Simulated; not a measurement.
The reference is Ag₂O (space group Pn-3m, No. 224; a = 4.812 Å). Axes: x, y, z lie along the cube axes.

All numbers come from PBE (PAW; 420 eV plane waves; no spin-orbit coupling).

For the base:

```
Property                         Value
-----------------------------  -------
Pressure                       0.0 GPa
Shortest interatomic distance  2.084 Å
Band gap                          zero
```

It is then changed as follows: biaxial strain +1.20 %, plane normal [001], relaxed out of plane (Cartesian); in-plane vectors clamped, the third vector and the atoms free.

**Question.** What does the calculation give for the pressure, shortest interatomic distance, energy relative to the base and band gap after the change?

**Answer.** The pressure (mean of the normal stresses, compression positive) hardly moves (0.0 GPa against -0.1 GPa); the shortest interatomic distance stays essentially unchanged (2.084 Å against 2.085 Å); the energy stays essentially unchanged; the band gap is still zero.

A case with no gap was solved on a k-mesh chosen for an insulator, which is coarse for it. No phonon test of stability was made. No Hubbard U is applied, and correlation can decide whether such a compound is a metal. All final runs are without spin polarisation. The zero or small gap of Ag2O can change with the level of theory.
